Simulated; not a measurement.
Consider the following.

```
Sb
1.0
    0.00000     2.35571     2.35571
    2.35571     0.00000     2.35571
    2.35571     2.35571     0.00000
Sb
1
Direct
  0.00000   0.00000   0.00000
```

These are PBEsol, rigid bands (plane waves, PAW, scalar-relativistic) values and carry that method's errors. Geometry: cell and atoms relaxed with PBEsol.

Problem. For narrow interconnects the product ρ₀λ of bulk resistivity and mean free path ranks metals, the lower the better. What is it here?

Solution. 5.1 ×10⁻¹⁶ Ω·m².

Problem. And the Drude plasma energy and the root-mean-square Fermi velocity at 300 K?

Solution. 12.0 eV; 1.5e6 m/s.

A metal at this level (no band gap); rigid bands, thermally averaged at 300 K, both spins. Spin-orbit coupling is left out. τ is one relaxation time for all states; the product of resistivity and mean free path takes one path for all states instead.

Sb (Fm-3m) is not the form stable at room temperature and pressure; it is a metastable, high-pressure, high- or low-temperature or hypothetical form.
